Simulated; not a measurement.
A set of cells, compared by their Bader charge of Cu.

Cell A: CuC16 (Cm), 17 atoms in the cell; this is a structure built by hand that this text hasn't matched to a measured one; spin state with PBE: run without spin, k-point mesh 8×8×5 on the run's own vectors.
```
CELL_PARAMETERS angstrom
     -4.29523     2.48103    -0.10772
     -4.29523    -2.48103    -0.10772
     -1.25320     0.00000     7.23053
ATOMIC_POSITIONS crystal
  C  0.94911 0.94911 0.98473
  C  0.11524 0.11524 0.98660
  C  0.98527 0.98527 0.54022
  C  0.15182 0.15182 0.54063
  C  0.95119 0.44719 0.98825
  C  0.11576 0.61614 0.98544
  C  0.98773 0.48441 0.53914
  C  0.14973 0.65281 0.53913
  C  0.44719 0.95119 0.98825
  C  0.61614 0.11576 0.98544
  C  0.48441 0.98773 0.53914
  C  0.65281 0.14973 0.53913
  C  0.44730 0.44730 0.98671
  C  0.61484 0.61484 0.98979
  C  0.48502 0.48502 0.53466
  C  0.65368 0.65368 0.53355
  Cu 0.59987 0.59987 0.26566
```

Cell B: CuC6 (Amm2), 7 atoms in the cell; this is a structure built by hand that this text hasn't matched to a measured one; spin state with PBE: run without spin, k-point mesh 10×10×10 on the run's own vectors.
```yaml
crystal:
  lattice:
    - [4.08965, 0.00000, 0.00000]
    - [0.00000, 3.73681, 2.16365]
    - [0.00000, -3.73681, 2.16365]
  atoms:
    - { symbol: C, position: [0.00000, 0.96751, 0.96751] }
    - { symbol: C, position: [0.00000, 0.62642, 0.96496] }
    - { symbol: C, position: [0.00000, 0.29796, 0.63032] }
    - { symbol: C, position: [0.00000, 0.96496, 0.62642] }
    - { symbol: C, position: [0.00000, 0.63032, 0.29796] }
    - { symbol: C, position: [0.00000, 0.30327, 0.30327] }
    - { symbol: Cu, position: [0.50000, 0.89376, 0.89376] }
```

All numbers come from an electronic-structure code, plane waves with PAW, the program's default PAW set, cutoff 420 eV, 500 eV for r2SCAN. The structures are at rest with PBE+D3(BJ); other levels are single points on them. HSE06 runs on coarser k-point meshes. Some cells are metallic or hold partly filled levels, where a hybrid on a coarse mesh is less sure. Neutral cells; Fermi-Dirac smearing of at most 0.05 eV in the solids, energies taken to zero width. The lattices are those relaxed with PBE+D3(BJ), so at other levels the solids can be strained, which adds to the spread. Larger cells are relaxed on a coarser mesh till forces fall under 0.03 eV/Å, which some starts already meet. No structure search was made; lower ones may exist. A dispersion term ran beside these levels; it doesn't touch the electrons. Electrons of density maxima off the nuclei are shared among the atoms. Mean over the atoms, with the range where they differ; positive means electrons lost.

### Question
Give the Bader charge of Cu (e) at the level r2SCAN, cell by cell.

### Answer
```tsv
system	r2SCAN
A	0.64
B	0.57
```

With r2SCAN the value of A exceeds that of B by 0.07 e.

### Question
And at the other levels?

### Answer
```csv
cell,PBE,HSE06
A,0.60,0.62
B,0.53,0.58
```

With PBE the value of A exceeds that of B by 0.07 e. With HSE06 the value of A exceeds that of B by 0.04 e.
